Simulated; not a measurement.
# Zone-centre phonon calculation of YSi2Rh2 (I4/mmm, 5 atoms in the cell) at several settings

```xyz
5
Lattice="-2.0269 2.0269 4.9946 2.0269 -2.0269 4.9946 2.0269 2.0269 -4.9946" Properties=species:S:1:pos:R:3 pbc="T T T"
Y      0.0000     0.0000     0.0000
Si     0.0000     0.0000     6.2170
Si     0.0000     0.0000     3.7722
Rh     2.0269     0.0000     2.4973
Rh     0.0000     2.0269     2.4973
```

Base: the program with LDA (PW92), default PAW files made with PBE. Its settings: basis.ecutwfc = 30.9 Ry; kpoints.mp_grid.grid = 11 11 11; hamiltonian.xc = lda; hamiltonian.pseudopotentials = {kind: paw} (the program's default PAW files); scf.occupations.method = cold; scf.occupations.width = 0.01 Ry. Starting volume 16.42 Å³ per atom.

Each line gives the change from the base single point and the result:

- kpoints.mp_grid.grid: 11 11 11 → 6 6 6; phonons.method: default → dfpt: zone-centre frequencies (cm⁻¹; negative means imaginary) 0, 0, 0, 125, 125, 148, 148, 207, 207, 312, 326, 326, 334, 334, 419.
- phonons.method: default → dfpt: zone-centre frequencies (cm⁻¹; negative means imaginary) 0, 0, 0, 124, 124, 144, 150, 205, 205, 311, 325, 325, 333, 333, 423.

The starting cell comes from a database of computed structures (which also holds hypothetical and non-ambient phases and stackings), without a prior relaxation at this level. Its lattice was rescaled by a random factor within 2.5 % of one. Spin polarisation is off. In the base run, with a pressure of about -8 GPa the cell is away from its equilibrium volume at this level.

Frequencies belong to this unrelaxed cell. The compound is a metal in these runs, so its free carriers screen out any LO-TO splitting.

Left out of this page: 1 run of the series outside the window shown, repeating another row's setting, or not comparable.

Keys are those of the program.
